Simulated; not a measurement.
free sheet of monolayer 1H MoSe2: Mo20Se40, 3 atomic planes, area 191 Å², cell height 16.3 Å with vacuum; both faces free, started from the relaxed sheet, in-plane cell fixed at 1.000 times the relaxed lattice. The numbers are results of PBE, large-core Se (plane waves, PAW), not measurements. Mean temperature 1509 K, 11.7 ps sampled after 5.2 ps of Langevin dynamics; k-points: Γ only; no spin polarisation or spin-orbit coupling.

A denser in-plane k-mesh moves the forces of one frame by 0.03 eV/Å rms. Bonds are counted up to Mo-Se 2.93 Å; heights count from the centre of mass. The in-plane rms motion is per direction, not the total over both. The small cell leaves out long ripples, so a larger free sheet would move more along its normal.

| plane (from the bottom) | atoms | start height (Å) | mean height (Å) | spread of site heights (Å) | rms motion, normal (Å) | rms motion, in plane (Å) | in-plane shift from the start (Å) | coordination |
|---|---|---|---|---|---|---|---|---|
| 1 | Se20 | -1.67 | -1.70 | 0.01 | 0.16 | 0.15 | 0.01 | 3.0 |
| 2 | Mo20 | 0.00 | 0.00 | … | … | … | … | … |
| 3 | Se20 | 1.67 | 1.70 | 0.01 | 0.16 | 0.15 | 0.01 | 3.0 |

Task: Fill in the missing entries.

Result: 
- 2, spread of site heights (Å): 0.00
- 2, rms motion, normal (Å): 0.15
- 2, rms motion, in plane (Å): 0.12
- 2, in-plane shift from the start (Å): 0.01
- 2, coordination: 5.9
